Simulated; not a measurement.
CaC₂ (within 0.1 Å of C2/m, No. 12, 6 atoms in the cell; start mp-642822) was calculated with HSE06 (PAW).

Input:

Input:
```yaml
crystal:
  lattice:
    - [4.0466135372, -0.1271978111, 0.0948199429]
    - [1.8147937719, 3.4141922406, 0.1941988372]
    - [0.5734567642, 1.2789426578, 6.8760552921]
  atoms:
    - { symbol: Ca, position: [0.2500005897, 0.9999846138, 0.7500020239] }
    - { symbol: Ca, position: [0.7499994103, 0.0000153862, 0.2499979761] }
    - { symbol: C, position: [0.1404490167, 0.3948869219, 0.0534518815] }
    - { symbol: C, position: [0.8595509833, 0.6051130781, 0.9465481185] }
    - { symbol: C, position: [0.359548878, 0.605123856, 0.4465537322] }
    - { symbol: C, position: [0.640451122, 0.394876144, 0.5534462678] }
kpoints:
  mp_grid: { grid: [6, 6, 4] }
hamiltonian:
  xc: hse06
  pseudopotentials: { kind: paw }
  dispersion: none
scf:
  occupations: { method: gaussian, width: 0.02 }
output:
  forces: true
  stress: true
  eigenvalues: true
basis:
  ecutwfc: 500
  ecutrho_ratio: 4
  xc_grid: 2
magnetization:
  spin_polarized: false
```

The run printed, among other lines:

```
WARN output.stress: scf.convergence.dr2_threshold = 1e-7 eV (the SCF's general default) is looser than the 6e-10 eV advised for a printed stress (1e-10 eV for …
WARN output.stress: scf.exx.energy_threshold = 1e-6 eV is looser than the 6e-8 eV advised for a stress under a hybrid functional (1e-8 eV for each atom of the …
Crystal: 6 atoms, lattice volume = 95.601 Å³
Basis set: ecut = 500 eV, 2417 PW (Γ), exchange–correlation on 60×60×108 points (8 copies of the dense FFT grid, shifted against one another)
Bands: 24, of which v1, the nominal top of the filled ones, is band 18 counted from 1 (17 counted from 0)
Symmetry: 2 space group operations
Space group: P-1 (ITA 2), of the structure as read, at distance tolerance 4.6e-5 Å
k-points: 76 of 144
SCF iter   1: F=—  HF=-4637.411382 eV  |F-HF|=—  |Δ(HF+E_count)|=         —  Δρ=1.67e-3  dr2=1.14e-3
SCF iter   2: F=—  HF=-4637.417668 eV  |F-HF|=—  |Δ(HF+E_count)|=   6.29e-3  Δρ=8.20e-4  dr2=2.34e-4
  ...
Crystal: 6 atoms, lattice volume = 95.601 Å³
Initial density: handed on by an earlier stage of this run
Crystal: 6 atoms, lattice volume = 95.601 Å³
SCF iter   3: F=—  HF=-4639.141982 eV  |F-HF|=—  |Δ(HF+E_count)|=   3.99e-7  Δρ=2.14e-6  dr2=3.82e-9
SCF iter   4: F=-4639.141982 eV  HF=-4639.141982 eV  |F-HF|=2.28e-10  |Δ(HF+E_count)|=   1.26e-8  Δρ=7.85e-7  dr2=4.80e-10
SCF 3 converged in 4 iterations: F = -4639.141982 eV  dr2 = 4.80e-10
Free energy (F): -4639.141982 eV
Internal energy: -4639.141982 eV  (E = F + TS)
E sigma→0 (E₀):  -4639.141982 eV
Fermi energy:    5.320314 eV
--- Forces (eV/Å), atoms counted from 1 ---
  atom   1  Ca     0.00004219     0.00014480    -0.00024782
  atom   2  Ca    -0.00004219    -0.00014480     0.00024782
  atom   3  C     -0.16778343     0.13847413    -0.16409072
  atom   4  C      0.16778343    -0.13847413     0.16409072
  atom   5  C      0.16663486    -0.13764962     0.16276307
  atom   6  C     -0.16663486     0.13764962    -0.16276307
--- Stress (GPa, compression-positive) ---
       -0.202914       0.518721      -0.614385
        0.518721       0.038449       0.478221
       -0.614386       0.478220      -0.122277
  P = ⅓ Tr σ = -0.0956 GPa (-0.956 kbar)
```

The PAW data were made under PBE.

Note: cell and atoms aren't relaxed at this level (largest force component 0.17 eV/Å).

Computing time: about 7 core-minutes (a rough figure).

A start named mp-… is a Materials Project structure, which need not be a measured phase.
